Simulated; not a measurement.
Consider the energy of one form of MgTe over another. The value is E(A) − E(B), in meV per atom.

A: MgTe (wurtzite, P6₃mc), 4 atoms in the cell, k-point mesh 12×12×6 on the run's own vectors.
```cif
data_Mg2Te2
_chemical_formula_sum 'Mg2 Te2'
_space_group_name_H-M_alt 'P 1'
_space_group_IT_number 1
_cell_length_a 4.60942
_cell_length_b 4.60942
_cell_length_c 7.49805
_cell_angle_alpha 90.000
_cell_angle_beta 90.000
_cell_angle_gamma 120.000
loop_
_space_group_symop_operation_xyz
  'x, y, z'
loop_
_atom_site_label
_atom_site_type_symbol
_atom_site_fract_x
_atom_site_fract_y
_atom_site_fract_z
_atom_site_occupancy
Mg1 Mg 0.33333 0.66667 0.99674 1
Mg2 Mg 0.66667 0.33333 0.49674 1
Te1 Te 0.33333 0.66667 0.37326 1
Te2 Te 0.66667 0.33333 0.87326 1
```

B: MgTe (zinc blende, F-43m), 2 atoms in the cell, k-point mesh 10×10×10 on the run's own vectors.
```yaml
crystal:
  lattice:
    - [0.00000, 3.25464, 3.25464]
    - [3.25464, 0.00000, 3.25464]
    - [3.25464, 3.25464, 0.00000]
  atoms:
    - { symbol: Mg, position: [0.00000, 0.00000, 0.00000] }
    - { symbol: Te, position: [0.75000, 0.75000, 0.75000] }
```

Plane-wave PAW calculations with the program, its default PAW set, cutoff 420 eV. The structures are at rest with PBE; other levels are single points on them. HSE06 runs on coarser k-point meshes, mended by the PBE difference between the two meshes. Neutral cells; Fermi-Dirac smearing of at most 0.05 eV in the solids, energies taken to zero width. The lattices are those relaxed with PBE, so at other levels the solids can be strained. A dispersion term (D3(BJ), or D4 for r2SCAN) was computed beside these levels and is taken off wherever the name lacks it. Static lattices, no vibrational contributions. The runs are scalar-relativistic, without spin-orbit coupling.

Task: Estimate the value that HSE06 returns for this input.

Result: -2 meV/atom for A less B, too close to call.
